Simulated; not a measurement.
A periodic model of liquid or glassy (it is in mid-quench) Si$_{24}$O$_{49}$H$_{2}$: The frame is taken from the quench, at a set temperature of 2320 K (mean kinetic temperature of the ramp that ends there 2704 K), run with the CHGNet potential and a short-range wall. O atoms were pushed apart under 1.9 Å during the dynamics, to hinder bonds among them. The volume is set by the preparation, not predicted. It is a model cell: composition and starting density were chosen by hand, and all elements were melted together. The stretch lasted under a few ps.

```
H2O49Si24
1.0
   10.48714     0.00000     0.00000
    0.00000    10.48714     0.00000
    0.00000     0.00000    10.48714
Si O H
24 49 2
Direct
  0.50001   0.72591   0.48247
  0.82337   0.68746   0.24861
  0.02754   0.15568   0.70949
  0.73117   0.39279   0.79748
  0.92631   0.76595   0.87570
  0.13884   0.28310   0.95118
  0.92781   0.21397   0.13602
  0.75284   0.62834   0.66555
  0.78809   0.56961   0.02609
  0.57148   0.81543   0.28455
  0.13724   0.38912   0.64433
  0.70774   0.22049   0.35827
  0.49635   0.65390   0.97262
  0.97138   0.29081   0.43919
  0.55743   0.92077   0.99454
  0.00958   0.63778   0.63995
  0.44378   0.27908   0.31853
  0.72840   0.18712   0.69128
  0.86552   0.92879   0.05781
  0.30829   0.52659   0.44645
  0.06568   0.59725   0.40203
  0.52743   0.05415   0.48746
  0.38662   0.16126   0.00126
  0.33926   0.42313   0.85534
  0.37216   0.60637   0.07444
  0.97808   0.46217   0.40547
  0.05705   0.29369   0.08572
  0.59628   0.32337   0.31598
  0.10774   0.66872   0.53601
  0.50047   0.04234   0.94643
  0.97059   0.68004   0.31354
  0.13103   0.05491   0.68960
  0.76745   0.55844   0.17358
  0.95127   0.88458   0.93689
  0.06423   0.26073   0.57377
  0.86440   0.81001   0.15075
  0.80393   0.71669   0.77075
  0.61715   0.68681   0.56388
  0.83461   0.23570   0.44815
  0.23501   0.15580   0.97268
  0.04721   0.72908   0.75552
  0.78488   0.32573   0.66294
  0.70536   0.23045   0.84630
  0.88088   0.11267   0.67104
  0.65001   0.62613   0.97486
  0.81355   0.45753   0.90833
  0.26432   0.40546   0.70467
  0.49106   0.67314   0.29144
  0.91808   0.07233   0.07783
  0.92522   0.64519   0.96272
  0.21988   0.58552   0.33287
  0.38451   0.64549   0.50845
  0.53586   0.92202   0.14721
  0.03428   0.50356   0.70004
  0.80296   0.21981   0.22904
  0.49653   0.80173   0.91588
  0.86917   0.59892   0.58311
  0.42668   0.17280   0.45697
  0.63897   0.08373   0.37466
  0.20142   0.45243   0.51403
  0.59616   0.13365   0.62457
  0.03671   0.26485   0.83968
  0.01662   0.20889   0.32198
  0.72343   0.77771   0.34035
  0.42807   0.20495   0.19218
  0.42870   0.55457   0.86198
  0.20136   0.42715   0.92993
  0.50355   0.93064   0.37447
  0.41386   0.29544   0.89083
  0.72144   0.95025   0.00079
  0.65680   0.52221   0.72527
  0.43408   0.96360   0.58517
  0.39545   0.41527   0.36938
  0.38776   0.66514   0.15170
  0.50251   0.96218   0.64955
```

Calculation: PBE, scalar-relativistic without spin-orbit coupling (plane waves to 420 eV, PAW). Sampling: the zone centre alone; Fermi-Dirac width 0.1 eV; no spin polarisation.

### Question
What static pressure (without the ions' kinetic part) does the frame have on this sampling and cutoff?

### Answer
0.71 GPa

### Question
Which atoms bear the largest forces, and how large is the r.m.s. force component?

### Answer
Si5 (15.13 eV/Å along [0.05, -0.69, -0.72]), O30 (10.05 eV/Å along [-0.58, 0.81, -0.10]), O47 (9.81 eV/Å along [0.75, -0.09, 0.65]), O34 (9.39 eV/Å along [0.20, 0.91, 0.36]), Si9 (7.64 eV/Å along [0.18, 0.02, -0.98]), O65 (7.05 eV/Å along [-0.29, -0.30, -0.91]), Si15 (6.59 eV/Å along [0.76, -0.46, 0.46]), Si8 (6.46 eV/Å along [-0.99, 0.07, -0.10]). The r.m.s. component is 2.60 eV/Å.
